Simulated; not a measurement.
# ZrO2: pressure −1 GPa

Base system: ZrO2 (space group Pca2_1, No. 29; a = 5.257 Å, b = 5.050 Å, c = 5.070 Å).

The change: a negative pressure, −1 GPa.

Level of theory: PBEsol, PAW, cutoff 420 eV, spin-orbit coupling left out. Γ-centred 5×5×5 mesh, Fermi–Dirac width 0.05 eV.

Volume per atom: 11.27 Å³ (base 11.22 Å³)
Shortest interatomic distance: 2.037 Å (base 2.035 Å)
Enthalpy H = E + PV relative to the base's energy: -0.07 eV/atom
Band gap: 3.85 eV (base 3.86 eV)
Gap character: indirect, Γ → k = (0.200, 0.400, 0.400) in the run's primitive reciprocal basis (base indirect, between the same k-points)
Smallest direct gap: 3.97 eV (base 3.97 eV)
Width of the top valence band: 0.83 eV (base 0.83 eV)
Valence-band top at Γ (three highest levels, from the VBM): 0.00, -0.11, -0.26 eV (base 0.00, -0.11, -0.25 eV)

Final structure:

```yaml
crystal:
  lattice:
    - [5.26513, 0.00000, 0.00000]
    - [0.00000, 5.05743, 0.00000]
    - [0.00000, 0.00000, 5.07922]
  atoms:
    - { symbol: Zr, position: [0.03126, 0.26699, 0.24784] }
    - { symbol: Zr, position: [0.96874, 0.73301, 0.74784] }
    - { symbol: Zr, position: [0.53126, 0.73301, 0.24784] }
    - { symbol: Zr, position: [0.46874, 0.26699, 0.74784] }
    - { symbol: O, position: [0.36643, 0.06904, 0.10769] }
    - { symbol: O, position: [0.63357, 0.93096, 0.60769] }
    - { symbol: O, position: [0.86643, 0.93096, 0.10769] }
    - { symbol: O, position: [0.13357, 0.06904, 0.60769] }
    - { symbol: O, position: [0.23112, 0.53747, 0.00047] }
    - { symbol: O, position: [0.76888, 0.46253, 0.50047] }
    - { symbol: O, position: [0.73112, 0.46253, 0.00047] }
    - { symbol: O, position: [0.26888, 0.53747, 0.50047] }
```

Cost of the whole job for the changed cell (relaxation, final SCF and bands): around 4 core-minutes (rough).

Load acts through the strain it causes; cell and atoms are relaxed under it. Stability against distortions was not tested. This is not the structure that ZrO2 has at room temperature and ambient pressure.
